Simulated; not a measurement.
In a bare Au wire along [100], 13 atoms a period, spin-degenerate bands cross the Fermi level 11 times between Γ and the zone edge.

Calculation: PBE (plane waves to 420 eV, PAW). Mesh 1×1×16. No spin polarisation. Isolated but for its images, in a cell 19.5 Å wide. An idealised model, cut from the fcc lattice along [100] and then relaxed: it collapsed along its axis to a period of 2.77 Å and is no longer fcc, so the crossings belong to this collapsed structure. Only distortions within the start's symmetry and period were free. Values not marked SOC lack spin–orbit coupling.

Task: What are the conductance and the two-terminal resistance of a perfect, endless piece?

Result: Each crossing on the half of the zone with k > 0 has a partner at −k, so it gives one mode in each direction. Counting spin there are 22 modes, each carrying e²/h = 38.74 μS. G = 22 × 38.74 = 852.3 μS and R = 1/G = 1.17 kΩ, whatever the length. Scattering by phonons, roughness and contacts can only raise R.
